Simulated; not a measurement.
diamond-type Ge, (001) cell, on its own PBE lattice.

```xyz
4
Lattice="4.0777 0.0000 0.0000 0.0000 4.0777 0.0000 0.0000 0.0000 5.7507" Properties=species:S:1:pos:R:3 pbc="T T T"
Ge     0.0000     0.0000     0.0000
Ge     2.0388     0.0000     1.4377
Ge     2.0388     2.0388     2.8753
Ge     0.0000     2.0388     4.3130
```

Methods: PBE (plane waves to 420 eV, PAW); r2SCAN (plane waves to 500 eV, PAW); PBE with spin-orbit coupling (plane waves to 420 eV, PAW); HSE06 (plane waves to 420 eV, PAW); HSE06 with spin-orbit coupling (plane waves to 420 eV, PAW). Geometries and values that name no level are of the first. Values not marked SOC have no spin–orbit coupling; PBE gaps are too small against experiment. Its k-point mesh 8×8×6, Fermi–Dirac width 0.01 eV. HSE06 ran on meshes of its own (5×5×4, 4×4×3); its edges and gaps are taken over the mesh and over extra points off it, mostly where PBE has its edges.

All levels ran on one geometry.

```json
[
 {"level": "PBE", "mesh": "8×8×6", "gap (eV)": "under 0.05", "valence edge over the mean potential (eV)": "–", "conduction edge (eV)": "–"},
 {"level": "r2SCAN", "mesh": "8×8×6", "gap (eV)": "under 0.05", "valence edge over the mean potential (eV)": "–", "conduction edge (eV)": "–"},
 {"level": "HSE06", "mesh": "5×5×4", "gap (eV)": "(withheld)", "valence edge over the mean potential (eV)": "(withheld)", "conduction edge (eV)": "(withheld)"},
 {"level": "PBE+SOC", "mesh": "8×8×6", "gap (eV)": "closed, bands overlapping by 0.1", "valence edge over the mean potential (eV)": "–", "conduction edge (eV)": "–"},
 {"level": "HSE06+SOC", "mesh": "4×4×3", "gap (eV)": "(withheld)", "valence edge over the mean potential (eV)": "(withheld)", "conduction edge (eV)": "(withheld)"}
]
```

**Question.** What belongs in the gaps?

**Answer.** 
- HSE06, gap (eV): 0.27
- HSE06, valence edge over the mean potential (eV): 3.34
- HSE06, conduction edge (eV): 3.60
- HSE06+SOC, gap (eV): 0.20
- HSE06+SOC, valence edge over the mean potential (eV): 3.43
- HSE06+SOC, conduction edge (eV): 3.62
